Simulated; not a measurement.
Input:

```
ZnO
1.0
    3.38012     0.00000     0.00000
    1.69006     2.92727     0.00000
    0.00000     0.00000     4.94162
Zn O
2 2
Cartesian
  3.38012   1.95151   0.07662
  1.69006   0.97576   2.54743
  3.38012   1.95151   3.01288
  1.69006   0.97576   0.54207
```

No spin polarisation.

Computed with r2SCAN (PAW; 500 eV plane waves; no spin-orbit coupling). k-mesh 12×12×7 (Γ-centred); smearing 0.05 eV (Fermi–Dirac).

Q: Predict the gap character.

A: Direct at Γ.

Q: What space group does the calculation give?

A: P6_3mc (No. 186).

The cells carry an imposed strain or load. Whether these cells are dynamically stable was not tested. The cell was made from ZnO in the wurtzite structure (space group P6_3mc, No. 186) by this change: biaxial strain +4.48 %, plane normal [001], relaxed out of plane.
